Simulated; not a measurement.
A dielectric-response calculation of ZnO (P6_3mc, 4 atoms in the cell) with the program.

Method: PBE (plane waves, PAW).

```
ZnO
1.0
    1.62987    -2.82303     0.00000
    1.62987     2.82303     0.00000
    0.00000     0.00000     5.22563
Zn O
2 2
Cartesian
  1.62987  -0.94101   2.61281
  1.62987   0.94101   0.00000
  1.62987  -0.94101   4.60901
  1.62987   0.94101   1.99619
```

Reference input (self-consistent single point, DFT, PBE, plane waves, default PAW files): basis.ecutwfc = 420 eV; kpoints.mp_grid.grid = 9 9 5; hamiltonian.xc = pbe; hamiltonian.pseudopotentials = {kind: paw} (the program's default PAW files); scf.occupations.method = fermi_dirac; scf.occupations.width = 0.02 eV. This run's input differs from it in these lines:

Input:
```diff
@@ -11,3 +11,3 @@
 basis:
-  ecutwfc: 420.0
+  ecutwfc: 335.0
 kpoints:
@@ -21,8 +21,4 @@
   occupations:
-    method: fermi_dirac
-    width: 0.02
-output:
-  forces: true
-  eigenvalues: true
-  stress: true
+    method: fixed
+dielectric: {}
```

The program printed (abridged):

```
SCF iter   1: F=—  HF=-7773.341838 eV  |F-HF|=—  |Δ(HF+E_count)|=         —  Δρ=7.44e-3  dr2=5.52e-3  ethr=1.77e-3  ⟨swp⟩=5.2  Hψ=9699  notcnv=0  defer=194
all-band conjugate gradients solve this SCF's bands
preconditioner: auto → Resta (q_TF=auto, 2.600 Å⁻¹)
SCF iter   2: F=—  HF=-7773.344295 eV  |F-HF|=—  |Δ(HF+E_count)|=   2.46e-3  Δρ=3.24e-3  dr2=9.97e-4  ethr=1.53e-5  ⟨swp⟩=2.0  Hψ=5750  notcnv=0  defer=230
   [... lines left out ...]
SCF iter   6: F=—  HF=-7773.345635 eV  |F-HF|=—  |Δ(HF+E_count)|=   2.41e-7  Δρ=1.61e-5  dr2=6.36e-8  ethr=1.54e-9  ⟨swp⟩=2.0  Hψ=4370  notcnv=0
SCF iter   7: F=—  HF=-7773.345635 eV  |F-HF|=—  |Δ(HF+E_count)|=   3.17e-8  Δρ=2.95e-6  dr2=5.97e-9  ethr=1.77e-10  ⟨swp⟩=2.0  Hψ=4090  notcnv=0
SCF iter   8: F=—  HF=-7773.345635 eV  |F-HF|=—  |Δ(HF+E_count)|=   5.02e-9  Δρ=9.70e-7  dr2=5.26e-10  ethr=1.66e-11  ⟨swp⟩=2.0  Hψ=4351  notcnv=0
SCF iter   9: F=-7773.345635 eV  HF=-7773.345635 eV  |F-HF|=1.55e-11  |Δ(HF+E_count)|=  6.78e-10  Δρ=1.63e-7  dr2=1.14e-11  ethr=1.00e-12  ⟨swp⟩=3.1  Hψ=7060  notcnv=0
SCF 1 converged in 9 iterations: F = -7773.345635 eV  dr2 = 1.14e-11
DFPT response loops at Γ: preconditioner auto → Resta (q_TF=auto, 2.600 Å⁻¹)  ε∞=8.8 (no band partly filled) …
── the response to a field inside a basis, on 14×14×8 k-points: an SCF that follows is theirs, and a resumed run solves both again ──
Crystal: 4 atoms, lattice volume = 48.088 Å³
Bands: 19, of which v1, the nominal top of the filled ones, is band 18 counted from 1 (17 counted from 0)
k-points: 224
Initial density: handed on by an earlier stage of this run
Initial wavefunctions: pseudopotential atomic-orbital guess (no wavefunctions were taken with the density)
Eigensolver: Dense (224 Hₖ)
   [... lines left out ...]
Free energy (F): -7773.345635 eV
Fermi energy:    7.065750 eV
   [... lines left out ...]
        -0.00000    0.00000   -2.16548
    site 3:
        -2.12361    0.00000    0.00000
         0.00000   -2.12361   -0.00000
        -0.00000   -0.00000   -2.16548
  Z* charge neutrality: 1.509e-2 e pre-enforcement
  solved inside a basis spanned on kpoints, on 14×14×8 k-points transformed towards the longest dipole …
```

The ground state converged in 9 iterations; with the second self-consistent cycle, run for the field response, the total is 15. 

Summary of the result:
- Free energy E − TS (on the zero of these files): -7773.3456 eV
- Top of the valence band (on the code's own zero): 7.07 eV
- Gap on the k-point mesh: 0.78 eV
- ε∞ with the ions clamped, from the response on 14×14×8 k-points (xx, yy, zz): 5.11, 5.11, 5.16
- Born charges from the same response (mean of the diagonal, e): Zn 2.14, Zn 2.14, O -2.14, O -2.14

The starting cell has typed, rounded lattice constants, without a prior relaxation at this level. Its lattice was rescaled by up to half a per cent. The cutoff lies below the one recommended for these files.

Cost on one core of a shared machine: roughly 3 min.
